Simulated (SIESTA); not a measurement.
## Convergence study of the k-point mesh for Au (P-1, 2 atoms in the cell)

```
Au
1.0
    2.82957     0.00000     0.00000
   -0.01302     2.83428     0.00000
   -1.14359    -1.19134     4.94864
Au
2
Direct
  0.33124   0.33829   0.73604
  0.67286   0.66596   0.27406
```

Level of theory: LDA PW92, numerical atomic orbitals DZP, PseudoDojo LDA standard norm-conserving potentials (rewritten from UPF to PSML) (SIESTA 5.4.2).

Base settings: XC.functional = LDA; XC.authors = PW92; potentials = PseudoDojo LDA standard; PAO.BasisSize = DZP; PAO.EnergyShift = 0.01 Ry; MeshCutoff = 350 Ry; kgrid.MonkhorstPack = 6 6 3; OccupationFunction = MP; OccupationMPOrder = 0; ElectronicTemperature = 0.1 eV.

The second cell is the first with its lattice scaled by 0.98.

Only quantities that move along the ladder and can be compared are tabulated.

The starting cell comes from a database of computed structures (which also holds hypothetical and non-ambient phases and stackings), without a prior relaxation at this level. Its lattice was rescaled by up to half a per cent. One atom was moved a little off its site on purpose. Values carry the incompleteness of an atom-centred basis. In the base run, with a pressure of about -18 GPa the cell is away from its equilibrium volume at this level. Without a gap this mesh is coarse (it stands for a supercell whose shortest vector is 16 Å).

Steps (kgrid.MonkhorstPack): 2 2 1; 2 2 2; 3 3 2; 4 4 2; 4 4 3; 5 5 3; 6 6 3; 6 6 4; 7 7 4; 8 8 4; 8 8 5; 9 9 5; 10 10 6; 11 11 7; 13 13 7; 14 14 8; 15 15 9; 17 17 10; 19 19 11; 21 21 12; 23 23 13; 26 26 15; 29 29 16; 32 32 18; 35 35 20; 39 39 22.

Task: What is the coarsest kgrid.MonkhorstPack that holds the energy of the compressed cell less the first within 0.5 meV/atom of the last step, with all finer ones?

Result: 11 11 7; the step before is off by 0.56 meV/atom.

Task: What is the coarsest kgrid.MonkhorstPack that holds the free energy within 1 meV/atom of the last step, with all finer ones?

Result: 15 15 9; the step before is off by 1.1 meV/atom.

Task: What is the coarsest kgrid.MonkhorstPack that holds the forces within 0.01 eV/Å of the last step, with all finer ones?

Result: 13 13 7; the step before is off by 0.016 eV/Å.

```csv
kgrid.MonkhorstPack,free energy less the last step's (meV/atom),energy of the compressed cell less the first (meV/atom),pressure (GPa),largest difference of a force vector from the last step's (eV/Å)
2 2 1,1448.96,-3.92,-5.51,1.115
2 2 2,1255.82,6.22,-4.13,0.614
3 3 2,42.74,-105.92,-17.71,0.215
4 4 2,28.75,-101.98,-17.48,0.256
4 4 3,23.13,-108.16,-18.18,0.258
5 5 3,29.93,-97.79,-16.79,0.071
6 6 3,-42.47,-108.48,-18.17,0.033
6 6 4,-29.79,-108.10,-18.13,0.043
7 7 4,15.10,-99.71,-16.98,0.005
8 8 4,-12.36,-104.90,-17.68,0.025
8 8 5,-9.92,-103.99,-17.53,0.008
9 9 5,5.24,-101.26,-17.21,0.007
10 10 6,-7.30,-102.26,-17.34,0.004
11 11 7,1.41,-102.58,-17.37,0.016
13 13 7,-0.21,-102.95,-17.42,0.005
14 14 8,-1.14,-102.49,-17.36,0.006
15 15 9,0.27,-103.03,-17.42,0.006
17 17 10,-0.19,-103.02,-17.41,0.003
19 19 11,-0.04,-102.86,-17.39,0.002
21 21 12,0.00,-102.85,-17.39,0.003
23 23 13,0.00,-102.91,-17.40,0.002
26 26 15,0.03,-102.86,-17.40,0.002
29 29 16,-0.07,-102.85,-17.39,0.001
32 32 18,0.02,-102.84,-17.39,0.001
35 35 20,-0.04,-102.84,-17.39,0.001
39 39 22,0.00,-102.82,-17.39,0.000
```

The energy difference between the two cells stays within 1 meV/atom of the last step's from 10 10 6 on, the total only from 15 15 9 on: much of the error is common to both cells and cancels.

Two neighbours can agree and both be off: 6 6 3 and 6 6 4 differ by 0.38 meV/atom in the energy of the compressed cell less the first, yet both lie more than 5 meV/atom from the last step.
